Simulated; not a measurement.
# Short convergence ladders for NbP (Imm2, 4 atoms in the cell)

```yaml
crystal:
  lattice:
    - [-1.68330, 1.68330, 5.76881]
    - [1.68330, -1.68330, 5.76881]
    - [1.68330, 1.68330, -5.76881]
  atoms:
    - { symbol: Nb, position: [0.75421, 0.75421, 0.00000] }
    - { symbol: Nb, position: [0.49988, 0.99988, 0.50000] }
    - { symbol: P, position: [0.33275, 0.33275, 0.00000] }
    - { symbol: P, position: [0.08275, 0.58275, 0.50000] }
```

Base method: PBEsol, default PAW files made with PBE (plane waves).

Base settings: basis.ecutwfc = 420 eV; kpoints.mp_grid.grid = 10 10 10; hamiltonian.xc = pbesol; hamiltonian.pseudopotentials = {kind: paw} (the program's default PAW files); scf.occupations.method = gaussian; scf.occupations.width = 0.2 eV.

The count of work is k-points × plane waves × bands × iterations; it is no time. Core times come from one kind of shared machine, to one figure; runs under 30 s give none.

**The k-point mesh at a smearing width of 0.02 eV**

In this ladder: scf.occupations.width = 0.02 eV.

Only quantities that move along the ladder and can be compared are tabulated.

| kpoints.mp_grid.grid | free energy less the last step's (meV/atom) | pressure (GPa) | largest difference of a force vector from the last step's (eV/Å) | count of work / last | core time / last (rough) |
|---|---|---|---|---|---|
| 5 5 5 | 15.75 | -8.65 | 0.085 | 0.011 | – |
| 6 6 6 | 8.33 | -8.70 | 0.059 | 0.017 | – |
| 7 7 7 | 4.76 | -8.82 | 0.019 | 0.027 | – |
| 10 10 10 | 2.01 | -8.85 | 0.018 | 0.062 | – |
| 15 15 15 | 0.43 | -8.90 | 0.005 | 0.19 | 0.2 |
| 22 22 22 | 0.08 | -8.90 | 0.001 | 0.56 | 0.6 |
| 27 27 27 | 0.00 | -8.90 | 0.000 | 1.0 | 1 |

Coarsest kpoints.mp_grid.grid that holds the free energy within 1 meV/atom of the last step, with all finer ones: 15 15 15, at 0.19 of the last step's count of work and about 0.2 of the last step's time; the step before is off by 2.0 meV/atom.

Coarsest kpoints.mp_grid.grid that holds the pressure within 0.1 GPa of the last step, with all finer ones: 7 7 7, at 0.027 of the last step's count of work; the step before is off by 0.20 GPa.

Coarsest kpoints.mp_grid.grid that holds the forces within 0.02 eV/Å of the last step, with all finer ones: 7 7 7, at 0.027 of the last step's count of work; the step before is off by 0.059 eV/Å.

**The width of Fermi-Dirac smearing**

In this ladder: kpoints.mp_grid.grid = 16 16 16; scf.occupations.method = fermi_dirac.

Narrow widths need finer meshes than wide ones, so the last steps can hold mesh noise.

Only quantities that move along the ladder and can be compared are tabulated; pressure and forces are left out, as mesh noise rules them at narrow widths.

```tsv
scf.occupations.width	free energy less the last step's (meV/atom)	energy extrapolated to zero width less the last step's (meV/atom)	core time / last (rough)
1 eV	-885.42	108.39	1
0.5 eV	-175.57	33.24	1
0.3 eV	-48.21	13.00	1
0.2 eV	-14.89	5.35	1
0.1 eV	0.00	0.00	1
```

Widest scf.occupations.width that holds the free energy within 5 meV/atom: not settled: the last two steps still differ by 15 meV/atom, over half the tolerance, so the ladder does not show it.

Widest scf.occupations.width that holds the energy extrapolated to zero width within 2 meV/atom: not settled: the last two steps still differ by 5.3 meV/atom, over half the tolerance, so the ladder does not show it.

The extrapolation to zero width removes most of the smearing's effect on the energy.

**The mesh under tetrahedron occupations**

In this ladder: scf.occupations.method = tetrahedron; scf.occupations.width = default.

Only quantities that move along the ladder and can be compared are tabulated.

| kpoints.mp_grid.grid | free energy less the last step's (meV/atom) | pressure (GPa) | largest difference of a force vector from the last step's (eV/Å) | count of work / last | core time / last (rough) |
|---|---|---|---|---|---|
| 6 6 6 | 8.41 | -8.63 | 0.017 | 0.019 | – |
| 7 7 7 | 4.76 | -8.83 | 0.018 | 0.030 | – |
| 9 9 9 | 2.76 | -8.87 | 0.004 | 0.051 | – |
| 11 11 11 | 1.25 | -8.87 | 0.003 | 0.087 | – |
| 13 13 13 | 0.78 | -8.89 | 0.002 | 0.14 | 0.1 |
| 21 21 21 | 0.09 | -8.90 | 0.001 | 0.54 | 0.5 |
| 26 26 26 | 0.00 | -8.90 | 0.000 | 1.0 | 1 |

Coarsest kpoints.mp_grid.grid that holds the pressure within 0.2 GPa of the last step, with all finer ones: 7 7 7, at 0.030 of the last step's count of work; the step before is off by 0.27 GPa.

Coarsest kpoints.mp_grid.grid that holds the free energy within 1 meV/atom of the last step, with all finer ones: 13 13 13, at 0.14 of the last step's count of work and about 0.1 of the last step's time; the step before is off by 1.2 meV/atom.

On the base run: the starting cell comes from a database of computed structures (which also holds hypothetical and non-ambient phases and stackings), without a prior relaxation at this level. Its lattice was rescaled by up to half a per cent. One atom was moved a little off its site on purpose. Spin polarisation is off. In the base run, with a pressure of about -9 GPa the cell is away from its equilibrium volume at this level. The program's pressure includes its estimate of the finite-basis (Pulay) stress.

Left out of this page: 2 runs of the series outside the window shown, repeating another row's setting, or not comparable.

Keys are those of the program.
